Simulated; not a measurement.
A structure of Co-slab on La2O3(0001)-slab (a run towards one local minimum of the spacing) (with O of the lower layer towards Co of the upper; layers strained to one cell; started ferromagnetic) off equilibrium:

```xyz
58
Lattice="6.6692 0.0000 0.0000 -3.3346 5.7757 0.0000 0.0000 0.0000 36.6500" Properties=species:S:1:pos:R:3 pbc="T T T"
O      1.1115     1.9252     9.0000
O      1.1115     5.7757     9.0000
O     -2.2231     3.8504     9.0000
La    -1.1115     5.7757     9.6732
La     2.2231     3.8504     9.6732
La    -1.1115     1.9252     9.6732
O      0.0000     0.0000    11.1726
O      0.0000     3.8504    11.1726
O      3.3346     1.9252    11.1726
La     1.1115     1.9252    12.6720
La     1.1115     5.7757    12.6720
La    -2.2231     3.8504    12.6720
O     -1.1115     5.7757    13.3452
O      2.2231     3.8504    13.3452
O     -1.1115     1.9252    13.3452
O      1.1115     1.9252    15.1200
O      1.1115     5.7757    15.1200
O     -2.2231     3.8504    15.1200
La    -1.1115     5.7757    15.7932
La     2.2231     3.8504    15.7932
La    -1.1115     1.9252    15.7932
O      0.0000     0.0000    17.2926
O      0.0000     3.8504    17.2926
O      3.3346     1.9252    17.2926
La     1.1115     1.9252    18.7920
La     1.1115     5.7757    18.7920
La    -2.2231     3.8504    18.7920
O     -1.1115     5.7757    19.4652
O      2.2231     3.8504    19.4652
O     -1.1115     1.9252    19.4652
Co     1.9055     1.6502    21.6652
Co     1.4291     4.1255    21.6652
Co     4.2873     0.8251    21.6652
Co     3.8109     3.3004    21.6652
Co     0.0000     0.0000    21.6652
Co    -0.4764     2.4753    21.6652
Co    -0.9527     4.9506    21.6652
Co     2.8582     0.5501    23.6602
Co     2.3819     3.0253    23.6602
Co     1.9055     5.5006    23.6602
Co     4.7637     2.2003    23.6602
Co    -2.3819     4.6755    23.6602
Co     0.4764     1.3752    23.6602
Co     0.0000     3.8504    23.6602
Co     1.9055     1.6502    25.6552
Co     1.4291     4.1255    25.6552
Co     4.2873     0.8251    25.6552
Co     3.8109     3.3004    25.6552
Co     0.0000     0.0000    25.6552
Co    -0.4764     2.4753    25.6552
Co    -0.9527     4.9506    25.6552
Co     2.8582     0.5501    27.6502
Co     2.3819     3.0253    27.6502
Co     1.9055     5.5006    27.6502
Co     4.7637     2.2003    27.6502
Co    -2.3819     4.6755    27.6502
Co     0.4764     1.3752    27.6502
Co     0.0000     3.8504    27.6502
```
Starting moments (μB, in the order of the record's atoms O O O La La La O O O La La La O O O O O O La La La O O O La La La O O O Co Co Co Co Co Co Co Co Co Co Co Co Co Co Co Co Co Co Co Co Co Co Co Co Co Co Co Co): 0.0 0.0 0.0 0.0 0.0 0.0 0.0 0.0 0.0 0.0 0.0 0.0 0.0 0.0 0.0 0.0 0.0 0.0 0.0 0.0 0.0 0.0 0.0 0.0 0.0 0.0 0.0 0.0 0.0 0.0 1.7 1.7 1.7 1.7 1.7 1.7 1.7 1.7 1.7 1.7 1.7 1.7 1.7 1.7 1.7 1.7 1.7 1.7 1.7 1.7 1.7 1.7 1.7 1.7 1.7 1.7 1.7 1.7.

These are PBE+D3(BJ) (plane waves to 420 eV, PAW) values and carry that method's errors. Scalar-relativistic, without spin–orbit coupling. Its k-point mesh 6×6×1, Fermi–Dirac width 0.05 eV. A dipole correction is on.

**Question.** What forces act on the atoms (eV/Å, in the order given)?

**Answer.** 
```
atom      Fx      Fy      Fz
----  ------  ------  ------
O1     0.000   0.000   0.037
O2     0.000   0.000   0.037
O3     0.000   0.000   0.037
La4    0.000   0.000  -0.372
La5    0.000   0.000  -0.372
La6    0.000   0.000  -0.372
O7     0.000   0.000   0.098
O8     0.000   0.000   0.098
O9     0.000   0.000   0.098
La10   0.000   0.000  -0.081
La11   0.000   0.000  -0.081
La12   0.000   0.000  -0.081
O13    0.000   0.000   0.059
O14    0.000   0.000   0.059
O15    0.000   0.000   0.059
O16    0.000   0.000  -0.057
O17    0.000   0.000  -0.057
O18    0.000   0.000  -0.057
La19   0.003   0.000   0.102
La20  -0.002  -0.003   0.102
La21  -0.002   0.003   0.102
O22    0.000   0.000  -0.003
O23    0.000   0.000  -0.019
O24    0.000   0.000  -0.022
La25  -0.096   0.124   0.140
La26  -0.060  -0.146   0.140
La27   0.156   0.021   0.140
O28   -0.081  -0.151   0.174
O29   -0.091   0.146   0.174
O30    0.172   0.006   0.174
Co31   0.275  -0.249   1.091
Co32   0.385  -0.135  -0.250
Co33   0.078   0.363   1.091
Co34  -0.353  -0.114   1.091
Co35   0.000   0.000   0.927
Co36  -0.310  -0.266  -0.250
Co37  -0.075   0.401  -0.250
Co38   0.077  -0.049  -0.608
Co39  -0.080  -0.042  -0.608
Co40  -0.032  -0.054  -0.610
Co41   0.004   0.091  -0.608
Co42   0.062   0.000  -0.610
Co43  -0.031   0.054  -0.610
Co44   0.000   0.000  -0.618
Co45   0.002  -0.006   0.527
Co46   0.020  -0.001   0.495
Co47   0.004   0.004   0.527
Co48  -0.006   0.001   0.527
Co49   0.000   0.000   0.484
Co50  -0.011  -0.017   0.495
Co51  -0.009   0.018   0.495
Co52  -0.007  -0.003  -0.429
Co53   0.001   0.008  -0.429
Co54  -0.008   0.001  -0.425
Co55   0.006  -0.005  -0.429
Co56   0.003  -0.007  -0.425
Co57   0.005   0.006  -0.425
Co58   0.000   0.000  -0.425
```
